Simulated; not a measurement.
# H on the 1x1 (100) surface of cubic SrVO3 (cut with top plane O + Sr), one in a 2x2 cell, started at the site 'top O'

Method: r2SCAN, at the PBE geometry (plane waves to 500 eV, PAW).

Slab: 49 atoms, 7.8 Å thick at the start under the adsorbate (thin: gaps and levels are the slab's own); k 4x4x1, smearing 0.1 eV, dipole-corrected; single point; on the structure that PBE left under its start's symmetry; no spin, no spin-orbit, no U, no dispersion correction. At the end it is bonded to O. In PBE it is, or lies within 0.03 eV of, the lowest of the starts that converged; the order may differ at this level.

```yaml
adsorption energy against ½ H2(g) at the same level: 0.15 eV
work_function_of_the_top_face: 1.32 eV
change_of_the_work_function: -0.38 eV
change_of_the_step_from_the_bottom_to_the_top_vacuum_level_against_the_clean_slab: -0.35 eV
height of the binding atom over the mean of the host atoms within 0.3 Å of the top one: 0.973 Å
nearest_host_atoms_of_the_binding_atom: O at 0.97 Å, Sr at 3.29 Å, Sr at 3.29 Å
cost: roughly 20 core-minutes
```

A negative adsorption energy means that the adsorbate is more stable on the surface than in its reference.
